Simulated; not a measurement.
Cs2AgBiBr6, pressure series

Take Cs$_{2}$AgBiBr$_{6}$ (space group Fm-3m, No. 225; a = 11.1874 Å) as the base.

Cell and atoms are relaxed at each pressure.

The values are results of plane-wave PAW DFT at the PBEsol level (unnamed code 420 eV), no spin-orbit coupling, not measurements.

```csv
change,lattice parameter a,band gap,smallest direct gap,hole mass
base,11.187 Å,1.10 eV,2.23 eV,"0.17 mₑ along k, 0.69 mₑ across (at X)"
pressure −2 GPa,11.574 Å,1.27 eV,2.22 eV,"0.21 mₑ along k, 0.85 mₑ across (at X)"
pressure −1 GPa,(withheld),1.17 eV,2.22 eV,(withheld)
pressure 0.3 GPa,11.146 Å,1.08 eV,2.23 eV,"0.17 mₑ along k, 0.67 mₑ across (at X)"
pressure 0.7 GPa,(withheld),1.05 eV,2.25 eV,"0.16 mₑ along k, 0.65 mₑ across (at X)"
pressure 1.5 GPa,11.005 Å,1.01 eV,2.26 eV,"0.16 mₑ along k, 0.63 mₑ across (at X)"
pressure 3 GPa,10.864 Å,0.94 eV,2.28 eV,"0.14 mₑ along k, 0.59 mₑ across (at X)"
pressure 5 GPa,(withheld),0.86 eV,2.30 eV,"0.13 mₑ along k, 0.55 mₑ across (at X)"
pressure 7.5 GPa,10.552 Å,0.77 eV,2.29 eV,"0.12 mₑ along k, 0.51 mₑ across (at X)"
pressure 10 GPa,10.423 Å,0.68 eV,2.29 eV,"0.11 mₑ along k, 0.48 mₑ across (at X)"
```

### Question
Fill in the withheld entries from the trend.

### Answer

- pressure −1 GPa, lattice parameter a: 11.347 Å
- pressure −1 GPa, hole mass: 0.19 mₑ along k, 0.74 mₑ across (at X)
- pressure 0.7 GPa, lattice parameter a: 11.096 Å
- pressure 5 GPa, lattice parameter a: 10.709 Å

With Bi present, leaving out spin-orbit coupling can change the band edges. Load acts through the strain it causes; cell and atoms are relaxed under it. Masses are band curvatures over ±0.01 Å⁻¹ around the edge. Along k means along the line from Γ to the band edge. Whether these cells are dynamically stable was not tested. Competing high-pressure phases were not computed.
